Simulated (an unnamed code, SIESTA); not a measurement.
**Code comparison for SnO (Cmc2_1, 8 atoms in the cell)**

Self-consistent single point.

```xyz
8
Lattice="2.2509 -2.7784 0.0000 2.2509 2.7784 0.0000 0.0000 0.0000 12.1541" Properties=species:S:1:pos:R:3 pbc="T T T"
Sn     2.2509    -2.6240    12.1521
Sn     2.2509     2.6240     6.0750
Sn     2.2509    -0.6866     9.3674
Sn     2.2509     0.6866     3.2904
O      2.2509    -0.5152    11.5398
O      2.2509     0.5152     5.4627
O      2.2509     2.7520     9.9851
O      2.2509    -2.7520     3.9080
```

Shared settings, as the unnamed code writes them: kpoints.mp_grid.grid = 4 4 2; magnetization.spin_orbit = true; scf.occupations.method = fixed. Potentials and cutoffs stand in the table.

```tsv
code	model	pressure without Pulay correction (GPa)	largest force (eV/Å)	gap on the mesh (eV)	cutoff
SIESTA	GGA PBEsol with spin-orbit coupling, numerical atomic orbitals DZP, PseudoDojo PBEsol fully relativistic norm-conserving potentials (rewritten from UPF to PSML)	–	0.185	1.609	grid 400 Ry
unnamed code	PBEsol with spin-orbit coupling, PAW files made with PBE	-3.88	0.391	1.654	default
```

Size of the force on each atom (eV/Å): Sizes of forces hide their directions, which differ here: on Sn1 the force points mainly along −y in SIESTA but mainly along −z in the unnamed code, and on every oxygen the y components have opposite signs in the two codes. The similar sizes on the oxygens are therefore no agreement.

| code | Sn1 | Sn2 | Sn3 | Sn4 | O5 | O6 | O7 | O8 |
|---|---|---|---|---|---|---|---|---|
| SIESTA | 0.185 | 0.185 | 0.145 | 0.145 | 0.158 | 0.158 | 0.136 | 0.136 |
| unnamed code | 0.379 | 0.379 | 0.391 | 0.391 | 0.162 | 0.162 | 0.162 | 0.162 |

A dash marks a value that a program does not give, or that is left out as unsure.

Gaps are read on the mesh.

The spread over the programs that give each value: largest force within 0.206 eV/Å; gap on the mesh within 0.045 eV.

SIESTA uses small atom-centred bases, whose incompleteness enters pressures, forces and empty levels differently from a plane-wave cutoff.

The starting cell comes from a database of computed structures (which also holds hypothetical and non-ambient phases and stackings), without a prior relaxation at this level. Its lattice was rescaled by a random factor within 2.5 % of one.

Keys are those of the unnamed code.
